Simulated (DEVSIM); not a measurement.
System: TiN/AlN/n-GaSb capacitor, at 400 K.

```
layer (left to right)  material  thickness (nm)  Nd (cm⁻³)
---------------------  --------  --------------  ---------
1                           AlN            12.0          -
2                          GaSb            7600     6.2e15
```

Metal gate on the left, work function 4.7 eV. Fixed charge at the semiconductor interface 0 cm⁻² (in units of +e); interface traps 1.1e12 cm⁻² eV⁻¹, uniform in energy, neutral level at 0.3 of the gap above the valence band.

The device is made up for the run: typed textbook-type constants, with dimensions and the other settings drawn at random. Values at 300 K; Nc and Nv go as T^1.5, mobilities as T to minus their exponent, the gap by Varshni's rule with the affinity fixed.

```csv
parameter,AlN,GaSb
gap (eV),6.1,0.726
affinity (eV),1.9,4.06
permittivity,8.5,15.7
Nc (cm⁻³),-,2.1e17
Nv (cm⁻³),-,1.8e19
Varshni α (eV/K),-,0.00042
Varshni β (K),-,140
```

Simulated with DEVSIM: 1D Poisson equation in equilibrium, Boltzmann statistics, complete ionisation; no quantum confinement or tunnelling. Metal contacts follow the ideal Schottky-Mott rule: no Fermi-level pinning, no interface dipoles.

Base results: threshold voltage (band bending 2φF) (V) 0.22; minimum of the low-frequency capacitance (μF/cm²) 0.179; flat-band voltage (V) 0.60.

### Question
What follows from this one change: substrate doping 6.2e+15 → 1.2e+15 cm^-3?

### Answer
threshold voltage (band bending 2φF) 0.22 → 0.32 V; minimum of the low-frequency capacitance 0.179 → 0.167 μF/cm²; flat-band voltage 0.60 → 0.53 V.

### Question
What follows from this one change: interface trap density 1.1e+12 → 0 cm^-2 eV^-1?

### Answer
threshold voltage (band bending 2φF) 0.22 → 0.20 V; minimum of the low-frequency capacitance 0.179 → 0.0670 μF/cm²; flat-band voltage 0.60 → 0.50 V.

### Question
What follows from this one change: fixed charge 0 → 1.17e+12 cm^-2?

### Answer
threshold voltage (band bending 2φF) 0.22 → -0.08 V; minimum of the low-frequency capacitance little changed (0.179 μF/cm²); flat-band voltage 0.60 → 0.30 V.

### Question
What follows from this one change: gate work function 4.7 → 5 eV?

### Answer
threshold voltage (band bending 2φF) 0.22 → 0.52 V; minimum of the low-frequency capacitance little changed (0.179 μF/cm²); flat-band voltage 0.60 → 0.90 V.
